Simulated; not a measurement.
We look at the surface energy of the Pd(111) slab, the mean of its two faces. Reaction: 4 Pd (fcc) → cell A.

Cell A: a slab of Pd (fcc, Fm-3m) cut along (111), 4 atoms, hexagonal cell of 2.79 Å (6.7 Å²), symmetry P-3m1 within 0.02 Å, 6.8 Å thick under 16 Å of vacuum, in-plane vectors held at the crystal's; planes from bottom to top: Pd × 4; all atoms within 0.5 Å of the crystal's sites, in a cell too small to show a reconstruction; spin state with PBE: run without spin, k-point mesh 19×19×1.
```yaml
crystal:
  lattice:
    - [2.78991, 0.00000, 0.00000]
    - [1.39496, 2.41613, 0.00000]
    - [0.00000, 0.00000, 22.83386]
  atoms:
    - { symbol: Pd, position: [0.33333, 0.33333, 0.35069] }
    - { symbol: Pd, position: [0.66667, 0.66667, 0.45051] }
    - { symbol: Pd, position: [0.00000, 0.00000, 0.54949] }
    - { symbol: Pd, position: [0.33333, 0.33333, 0.64931] }
```

Reference: Pd (fcc, Fm-3m), 1 atom in the cell, the relaxed perfect crystal repeated, atoms not moved again, k-point mesh 19×19×20 on the run's own vectors.

All numbers come from an electronic-structure code, plane waves with PAW, its PAW set soft_1, cutoff 420 eV, 500 eV for r2SCAN. The structures are at rest with PBE, within the held lattices; other levels are single points on them. Neutral cells; Fermi-Dirac smearing of at most 0.10 eV in the solids, energies taken to zero width. The lattices are those relaxed with PBE, so at other levels the solids can be strained, which adds to the spread. A dispersion term (D3(BJ), or D4 for r2SCAN) was computed beside these levels and is taken off wherever the name lacks it. Space groups of crystals are read within 0.01 Å. Nuclei at rest; no vibrational terms. Values are for these cell sizes.

Problem. Predict the value from PBE.

Solution. 1.34 J/m², for 4 Pd (fcc) → cell A.

Problem. List the value at the remaining levels and say how far they part.

Solution. 
| Level | value (J/m²) | less PBE |
|---|---|---|
| PBE+D3(BJ) | 2.09 | 0.75 |
| r2SCAN+D4 | 1.75 | 0.41 |

The levels shown span 0.75 J/m², from PBE (1.34) to PBE+D3(BJ) (2.09).
